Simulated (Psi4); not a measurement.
Psi4 1.11, B3LYP/def2-svp: Cd(F)(OH)(OH2)2 ([OH][Cd](<-[OH2])(<-[OH2])[F]), 10 atoms. The geometry is a generated start, not checked to be a minimum at this level.

```
Property                                                   Value
-------------------------------  -------------------------------
task                                                    gradient
method                                                     b3lyp
basis                                                   def2-svp
memory                                                      7 GB
scf_type                                            df (default)
guess                             auto, which took SAD (default)
diis_max_vecs                                       10 (default)
scf_initial_accelerator                          adiis (default)
e_convergence                                    1e-08 (default)
d_convergence                                    1e-08 (default)
effective core potentials        those of the basis set, past Kr
basis functions (reference run)                              112
grid points (reference run)                              1830177
```

```xyz
10

Cd    -0.6538    -0.2180     0.2892
F     -0.5109     0.9429    -1.3162
O      1.0790    -0.6541     0.9865
H      1.0850    -1.1784     1.7899
O     -0.4854    -1.7751    -1.4246
H      0.4548    -1.9897    -1.3337
H     -0.5093    -0.9982    -2.0095
O     -0.4584     1.8850     1.2481
H     -0.4846     2.2271     0.3400
H      0.4836     1.7585     1.4302
```
Charge 0, spin multiplicity 1.

Differences are taken against the run with dft_radial_points = 200, dft_spherical_points = 974, dft_pruning_scheme = none (default); no run here is proven converged. Each setting ran once; only counts and results are compared.

Settings tried, all else as in the reference:
- dft_radial_points = 75 (default), dft_spherical_points = 434
- dft_radial_points = 150, dft_spherical_points = 770
- dft_radial_points = 75 (default), dft_spherical_points = 302 (default), dft_pruning_scheme = treutler
- dft_radial_points = 75 (default), dft_spherical_points = 302 (default)
- dft_radial_points = 75 (default), dft_spherical_points = 302 (default), dft_pruning_scheme = robust
- dft_radial_points = 50, dft_spherical_points = 194
- dft_radial_points = 35, dft_spherical_points = 110
- dft_radial_points = 25, dft_spherical_points = 50
- dft_radial_points = 99, dft_spherical_points = 590, dft_pruning_scheme = treutler
- dft_radial_points = 99, dft_spherical_points = 590

Question: Which of these stay within 10 meV/atom in energy, 100 meV/Å in forces (largest component) of the reference run?

Answer: Within it: dft_radial_points = 150, dft_spherical_points = 770; dft_radial_points = 99, dft_spherical_points = 590; dft_radial_points = 99, dft_spherical_points = 590, dft_pruning_scheme = treutler; dft_radial_points = 75 (default), dft_spherical_points = 434; dft_radial_points = 75 (default), dft_spherical_points = 302 (default), dft_pruning_scheme = treutler; dft_radial_points = 75 (default), dft_spherical_points = 302 (default); dft_radial_points = 75 (default), dft_spherical_points = 302 (default), dft_pruning_scheme = robust; dft_radial_points = 50, dft_spherical_points = 194. At the edge (between 0.75 and 1.33 times the tolerance): dft_radial_points = 35, dft_spherical_points = 110. Outside: dft_radial_points = 25, dft_spherical_points = 50.

```tsv
setting	grid points	energy against the reference	difference in forces (largest component)
the reference	1830177	—	—
dft_radial_points = 150, dft_spherical_points = 770	1090839	−0.0010 meV/atom	2.8 meV/Å
dft_radial_points = 99, dft_spherical_points = 590	554365	+0.021 meV/atom	7.1 meV/Å
dft_radial_points = 99, dft_spherical_points = 590, dft_pruning_scheme = treutler	317219	+0.10 meV/atom	7.1 meV/Å
dft_radial_points = 75 (default), dft_spherical_points = 434	310412	−0.0075 meV/atom	7.2 meV/Å
dft_radial_points = 75 (default), dft_spherical_points = 302 (default), dft_pruning_scheme = treutler	129371	+0.13 meV/atom	9.2 meV/Å
dft_radial_points = 75 (default), dft_spherical_points = 302 (default)	216119	+0.058 meV/atom	9.2 meV/Å
dft_radial_points = 75 (default), dft_spherical_points = 302 (default), dft_pruning_scheme = robust	155507	+0.058 meV/atom	9.2 meV/Å
dft_radial_points = 50, dft_spherical_points = 194	93923	+0.62 meV/atom	28 meV/Å
dft_radial_points = 35, dft_spherical_points = 110	37370	−0.096 meV/atom	130 meV/Å
dft_radial_points = 25, dft_spherical_points = 50	12158	+7.7 meV/atom	1100 meV/Å
```

Total energies are compared; such shifts often cancel in part in energy differences. The gradients leave out the derivatives of the grid weights. No test of the SCF solution's stability was run. Also tried and not ranked: dft_radial_points = 99, dft_spherical_points = 590, dft_pruning_scheme = robust (same energy as a listed run). The tolerance is a choice made for this comparison.
